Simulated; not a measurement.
Base system: Cs$_{2}$AgBiBr$_{6}$ (space group Fm-3m, No. 225; a = 11.4791 Å). Axes: x, y, z lie along the cube axes.

Modification: biaxial strain −3.00 %, plane normal [001], relaxed out of plane (Cartesian); in-plane vectors clamped, the third vector and the atoms free.

Method: PBE, no spin-orbit coupling.

Task: Give the band edges at the high-symmetry points of the new zone, measured from its valence-band maximum.

Result: 
```
point  valence edge (eV)  conduction edge (eV)
-----  -----------------  --------------------
Γ                  -0.55                  1.98
X                   0.00                  2.50
P                  -0.03                  2.52
N                  -1.24                  1.12
M                  -0.50                  2.53
S                  -0.66                  1.90
S₀                 -0.66                  1.90
R                  -0.38                  2.40
G                  -0.38                  2.40
```

The gap is 1.12 eV, indirect, X → N.

Spin-orbit coupling, missing from the scalar runs, can matter with Bi. No phonon test of stability was made. Labels are those of the standard path for the cell's own space group.
